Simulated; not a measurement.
Start of a relaxation of zinc blende InSb, (110) cell, strained to GaSb (held in plane at the lattice of GaSb) (the substrate's cell is 0.3 % off cubic on its mesh, so the two in-plane strains differ):

```yaml
crystal:
  lattice:
    - [4.39963, 0.00000, 0.00000]
    - [0.00000, 6.20110, 0.00000]
    - [0.00000, 0.00000, 4.89264]
  atoms:
    - { symbol: In, position: [0.00000, 0.00000, 0.00000] }
    - { symbol: Sb, position: [0.50000, 0.25000, 0.00000] }
    - { symbol: In, position: [0.50000, 0.50000, 0.50000] }
    - { symbol: Sb, position: [0.00000, 0.75000, 0.50000] }
```

Method: PBE (plane waves to 420 eV, PAW). Spin–orbit coupling is left out. Its k-point mesh 7×5×6, Fermi–Dirac width 0.01 eV.

Held fixed: cell quantities a, b, angles; free forces relaxed under 0.01 eV/Å.

Problem. What does it relax into, and how much energy is released?

Solution. The energy falls by 0.146 eV, and the end has space group Imm2, which the start had and the run cannot lower.

```yaml
crystal:
  lattice:
    - [4.39963, 0.00000, 0.00000]
    - [0.00000, 6.20110, 0.00000]
    - [0.00000, 0.00000, 4.97117]
  atoms:
    - { symbol: In, position: [0.00000, 0.98696, 0.00000] }
    - { symbol: Sb, position: [0.50000, 0.26304, 0.00000] }
    - { symbol: In, position: [0.50000, 0.48696, 0.50000] }
    - { symbol: Sb, position: [0.00000, 0.76304, 0.50000] }
```
